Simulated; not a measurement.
Convergence series on ZnAl₂O₄ (Fd-3m, 14 atoms in the cell)

```yaml
crystal:
  lattice:
    - [0.00000, 3.97826, 3.97826]
    - [3.97826, 0.00000, 3.97826]
    - [3.97826, 3.97826, 0.00000]
  atoms:
    - { symbol: Al, position: [0.62500, 0.12500, 0.62500] }
    - { symbol: Al, position: [0.12500, 0.62500, 0.62500] }
    - { symbol: Al, position: [0.62500, 0.62500, 0.12500] }
    - { symbol: Al, position: [0.62500, 0.62500, 0.62500] }
    - { symbol: Zn, position: [0.00000, 0.00000, 0.00000] }
    - { symbol: Zn, position: [0.25000, 0.25000, 0.25000] }
    - { symbol: O, position: [0.38900, 0.83300, 0.38900] }
    - { symbol: O, position: [0.41700, 0.86100, 0.86100] }
    - { symbol: O, position: [0.38900, 0.38900, 0.83300] }
    - { symbol: O, position: [0.86100, 0.41700, 0.86100] }
    - { symbol: O, position: [0.38900, 0.38900, 0.38900] }
    - { symbol: O, position: [0.86100, 0.86100, 0.86100] }
    - { symbol: O, position: [0.83300, 0.38900, 0.38900] }
    - { symbol: O, position: [0.86100, 0.86100, 0.41700] }
```

Level of theory: PBE, PAW files (plane waves).

The starting cell has typed, rounded lattice constants, without a prior relaxation at this level. Its lattice was rescaled by a random factor within 2.5 % of one. In the base run, with a pressure of about 18 GPa the cell is away from its equilibrium volume at this level. The program's pressure includes its estimate of the finite-basis (Pulay) stress.

Held fixed: kpoints.mp_grid.grid = 7 7 7; hamiltonian.xc = pbe; hamiltonian.pseudopotentials = {kind: paw} (the program's default PAW files); scf.occupations.method = gaussian; scf.occupations.width = 0.02 eV.

ΔF is the free energy per atom less that of the last row (1e-12 eV).

The program corrects its stress for the error left by an unfinished SCF, so loose thresholds cost less than they might elsewhere.

The series runs over scf.convergence.dr2_threshold = 0.1 eV; 0.01 eV; 0.001 eV; 0.0001 eV; 1e-05 eV; 1e-06 eV; 1e-08 eV; 1e-10 eV; 1e-12 eV.

From which setting on does the pressure stay within 0.1 GPa of the last one?

From scf.convergence.dr2_threshold = 0.01 eV on; the one before it is off by 0.45 GPa. The value it settles on is 18.06 GPa at this level of theory and with the other settings as held.

From which setting on does the largest force stay within 0.01 eV/Å of the last one?

From scf.convergence.dr2_threshold = 0.01 eV on; the one before it is off by 0.014 eV/Å. The value it settles on is 0.204 eV/Å at this level of theory and with the other settings as held.

```
scf.convergence.dr2_threshold  ΔF (meV/atom)  pressure (GPa)  largest force (eV/Å)  gap on the mesh (eV)  iterations
-----------------------------  -------------  --------------  --------------------  --------------------  ----------
0.1 eV                                   2.6           17.61                 0.190                 4.419           4
0.01 eV                                 0.01           18.10                 0.203                 4.444           6
0.001 eV                                0.00           18.07                 0.203                 4.446           7
0.0001 eV                               0.00           18.06                 0.204                 4.447           8
1e-05 eV                                0.00           18.06                 0.204                 4.447           8
1e-06 eV                                0.00           18.06                 0.204                 4.447           8
1e-08 eV                                0.00           18.06                 0.204                 4.447          10
1e-10 eV                                0.00           18.06                 0.204                 4.447          11
1e-12 eV                                0.00           18.06                 0.204                 4.447          13
```

The gap is read on the k-point mesh of the run and can differ from the gap over the whole zone at this level.

Keys are those of the program.
